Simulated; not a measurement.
The starting structures come from a database of crystals and need not be the phases stable at ambient conditions.

 Where the default PAW files enter, the runs use the earlier of the program's two default sets.

**Evanescent states of ZrP$_{2}$(HO$_{3}$)$_{2}$ (P-3, not sure to be the ambient phase, 11 atoms a cell, 12.7 Å³ an atom) along the normal of (100)**

Calculation: PBEsol (plane waves, PAW).

No gap correction and no spin-orbit coupling; mid-gap values are interpolated between computed energies.

Energies count from the valence-band top; κ is the least over a 6×6 mesh across the current.

```
E (eV)  κ (1/Å)  where
------  -------  -----
0.10      0.240  off Γ
0.32      0.324  off Γ
0.53      0.354  off Γ
0.73      0.376  off Γ
0.94      0.394  off Γ
1.16          ?  off Γ
1.36          ?  off Γ
1.57          ?  off Γ
1.78          ?  off Γ
2.00          ?  off Γ
2.21          ?      Γ
2.42          ?      Γ
2.62          ?      Γ
2.83          ?      Γ
3.04          ?      Γ
3.25          ?      Γ
3.46          ?      Γ
3.67      0.338      Γ
3.88      0.307      Γ
4.09      0.264      Γ
4.30      0.200      Γ
4.51      0.025      Γ
```

Question: Some entries are withheld; supply them.

Answer: 
- 1.16, κ (1/Å): 0.408
- 1.36, κ (1/Å): 0.419
- 1.57, κ (1/Å): 0.427
- 1.78, κ (1/Å): 0.433
- 2.00, κ (1/Å): 0.437
- 2.21, κ (1/Å): 0.434
- 2.42, κ (1/Å): 0.428
- 2.62, κ (1/Å): 0.420
- 2.83, κ (1/Å): 0.410
- 3.04, κ (1/Å): 0.398
- 3.25, κ (1/Å): 0.382
- 3.46, κ (1/Å): 0.362
